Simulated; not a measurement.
Base system: Ag in the fcc (Cu type) structure (space group Fm-3m, No. 225; a = 4.054 Å).

It is then changed as follows: Cu replaces 75.0 % of the Ag, ordered in a cell of 4 atoms (starting symmetry Pmmm) and fully relaxed.

The other end (x = 1) is Cu in the fcc (Cu type) structure (space group Fm-3m, No. 225): 11.32 Å³/atom, gap zero.

Levels (PAW): PBEsol (420 eV, no spin-orbit coupling); r2SCAN (500 eV, without spin-orbit coupling).

The geometry is relaxed with PBEsol.

PBEsol pressure: 0.0 GPa

**Question.** How does going to r2SCAN change the pressure?

**Answer.** The pressure goes from zero to 2.7 GPa.

Single points use the geometry relaxed with PBEsol. Their cutoffs differ, which shifts pressures a little. These are small ordered cells, not random alloys; other orderings at the same x differ. Whether these cells are dynamically stable was not tested. The final runs are not spin-polarised.
